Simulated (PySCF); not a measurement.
PySCF 2.14.0, HF/cc-pvtz, df: C#CCN[SiH2]Cl, 12 atoms. The geometry is a generated start, not checked to be a minimum at this level.

```json
{
 "task": "energy",
 "method": "hf",
 "basis": "cc-pvtz",
 "two_electron_scheme": "density fitting",
 "mf.init_guess": "minao (default)",
 "mf.DIIS": "CDIIS (default)",
 "mf.diis_space": "8 (default)",
 "mf.conv_tol": "1e-09 (default)",
 "basis_functions": "272"
}
```

On 4 threads, 1 BLAS thread. Build: conda-forge: OpenMP (GNU), OpenBLAS with its own threads, libcint, Libxc. Each setting ran once; only counts and results are compared.

Values of mol.max_memory tried: 8000 MB, 4000 MB, 2000 MB, 1000 MB, 500 MB, 300 MB, 200 MB.

What happens as the memory setting falls?

It runs down to 200 MB, the lowest tried, with the same result. At 8000 MB: fitted integrals in memory. From 300 MB down: fitted integrals in a file.

```json
[
 {"mol.max_memory": "8000 MB", "path": "fitted integrals in memory", "peak memory": "0.53 GiB"},
 {"mol.max_memory": "4000 MB", "path": "fitted integrals in memory", "peak memory": "0.53 GiB"},
 {"mol.max_memory": "2000 MB", "path": "fitted integrals in memory", "peak memory": "0.53 GiB"},
 {"mol.max_memory": "1000 MB", "path": "fitted integrals in memory", "peak memory": "0.52 GiB"},
 {"mol.max_memory": "500 MB", "path": "fitted integrals in memory", "peak memory": "0.37 GiB"},
 {"mol.max_memory": "300 MB", "path": "fitted integrals in a file", "peak memory": "0.20 GiB"},
 {"mol.max_memory": "200 MB", "path": "fitted integrals in a file", "peak memory": "0.17 GiB"}
]
```

Peak memory is the kernel's count for the largest process, libraries included and scratch files not.
